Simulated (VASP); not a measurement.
## AlAs: energy against volume

AlAs (zinc blende, F-43m, 23.542 Å³/atom and stress up to 0.02 GPa in the relaxed cell, cube axes along x, y and z) under an equal strain ε along all three axes. PBE in VASP (plane waves, PAW), 480 eV, 10×10×10 Γ-centred mesh, Gaussian smearing 0.05 eV; ions are relaxed, or left where forces stay under 0.02 eV/Å, within the symmetry of each cell.

Here V stands for volume and E for E less E0.

```
volume (Å³/atom)  E less E0 (meV/atom)  pressure (GPa)
----------------  --------------------  --------------
21.4862                              ?               ?
22.1576                          19.32            4.68
22.4985                          10.74            3.39
22.8428                           4.74            2.19
23.1907                           1.20            1.07
23.5420                           0.00            0.02
23.8969                           1.03           -0.95
24.2554                           4.17           -1.86
24.6174                           9.33           -2.71
24.9830                          16.40           -3.49
```

The 9 complete rows are fitted with the third-order Birch-Murnaghan form, a cubic in V^(-2/3), E against V. With u = V^(-2/3) - 0.1218, the rows have u = 0.0049608, 0.0036770, 0.0024130, 0.0011676, -0.0000587, -0.0012671, -0.0024577, -0.0036306, -0.0047862. Least squares gives E = 0.007 + 144.4·u + 750653·u² + 1018487·u³. Residuals (row less fit): -0.001, 0.002, 0.000, -0.001, -0.001, 0.003, -0.001, 0.001, 0.000; standard error 0.002 (degrees of freedom: 5). Its minimum lies at u = -0.0000962, so V0 = (0.1217038)^(-3/2) = 23.55. There d²E/du² = 1501000 and d³E/du³ = 6111000, so B0 = (4/9) × 23.55^(-7/3) × 1501000 × 0.160218 = 67.2 GPa (the last factor turns the table's units into GPa), and B0' = 4 + (2/3) × 0.1217038 × (6111000)/1501000 = 4.3. B0' rests on the cubic coefficient alone and has a standard error of 0.1 from these residuals.

Q: What does the fit predict for E at V = 21.4862, and how far is the calculated value from it?

A: u = 0.0075879, so E = 0.007 + 144.4 × 0.0075879 + 750653 × 0.0075879² + 1018487 × 0.0075879³ = 44.767 meV/atom. The calculation gives 44.75 meV/atom, 0.017 meV/atom below the prediction (0.0 % of the range of E in the table). The row lies outside the fitted rows, so this is an extrapolation. The scatter of the fitted rows lies at the last printed digit.

Other structures, which can take over under pressure, weren't tried. The same form fitted to the pressure column gives B0' = 4.3; series where the two differ by over 0.4 aren't shown. Rows are the converged runs of the series near zero and its far end, less any whose ions stayed unrelaxed beside relaxed ones; series whose fitted rows scatter by over a few per cent of the range, as at a crossing or softening among them, aren't shown in this form.
